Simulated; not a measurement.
ZnO-ML on MoS2 (MoS2 trigonal-prismatic (1H); facing O atop S, held by symmetry; ZnO-ML a predicted or substrate-bound sheet, here free; layers strained to one cell), space group P3m1.

The geometry comes from a PBE+D3(BJ) relaxation.

```
CELL_PARAMETERS angstrom
      3.15398     0.00000     0.00000
     -1.57699     2.73143     0.00000
      0.00000     0.00000    24.47000
ATOMIC_POSITIONS crystal
  S  0.66667 0.33333 0.36771
  Mo 0.33333 0.66667 0.43176
  S  0.66667 0.33333 0.49579
  Zn 0.00000 0.00000 0.63070
  O  0.66667 0.33333 0.63308
```

Level of theory: PBE+D3(BJ) with spin-orbit coupling (plane waves to 420 eV, PAW). The runs are not spin-polarised; PBE gaps are too small against experiment. Its k-point mesh 12×12×1, Fermi–Dirac width 0.01 eV. A dipole correction is on.

### Question
List the levels next to the gap at Γ of this cell's own (folded) zone, from the top of the valence band (the table ends after a fixed count of bands, which can cut a degenerate set).

### Answer
```
band  E − E_v (eV)
----  ------------
v8          -2.591
v7          -2.591
v6          -1.199
v5          -1.199
v4          -0.091
v3          -0.091
v2           0.000
v1           0.000
c1           1.610
c2           1.610
c3           1.690
c4           1.690
c5           1.893
c6           1.893
c7           1.897
c8           1.897
```
